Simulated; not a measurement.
Bond-angle distributions (per cent of the angles at each element, bins of 10°) of a relaxed model of amorphous carbon (C₆₄) at 2.41 g/cm³. These are PBE, scalar-relativistic without spin-orbit coupling (plane waves to 420 eV, PAW) values and carry that method's errors.

The cell was made by melting and quenching with the CHGNet potential and then relaxed with DFT. The hot cell started wider than the set density and was brought back towards it in steps. It is the lowest in DFT energy of 2 quenches. It is a model cell: composition and starting density were chosen by hand, and all elements were melted together. No dispersion term was used. A short ab initio anneal came between quench and relaxation. Its density started from a set value of 2.47 and ended at 2.41 g/cm³. Cooling (nominally 1600 K/ps over its main leg) ran many orders faster than in experiment, which tends to leave more defects and strain. Values belong to this one cell and scatter from quench to quench. The volume was held where the preparation left it, at a PBE pressure of 7.6 GPa. Stress components on the final sampling reach 12.0 GPa. On a 2×2×2 Γ-centred mesh force components of up to 0.41 eV/Å stay, since the relaxation ran on one k-point at (1/4, 1/4, 1/4).

Bonds are counted up to C-C 1.82 Å.

```json
[
 {"angle (°)": "50-60", "at C": "0"},
 {"angle (°)": "60-70", "at C": "0"},
 {"angle (°)": "70-80", "at C": "0"},
 {"angle (°)": "80-90", "at C": "3"},
 {"angle (°)": "90-100", "at C": "3"},
 {"angle (°)": "100-110", "at C": "24"},
 {"angle (°)": "110-120", "at C": "36"},
 {"angle (°)": "120-130", "at C": "24"},
 {"angle (°)": "130-140", "at C": "8"},
 {"angle (°)": "140-150", "at C": "1"},
 {"angle (°)": "150-160", "at C": "1"},
 {"angle (°)": "160-170", "at C": "0"},
 {"angle (°)": "170-180", "at C": "0"}
]
```

They go with these counts of neighbours within the cut-offs, cation contacts included: C mean 3.2, most often 3.
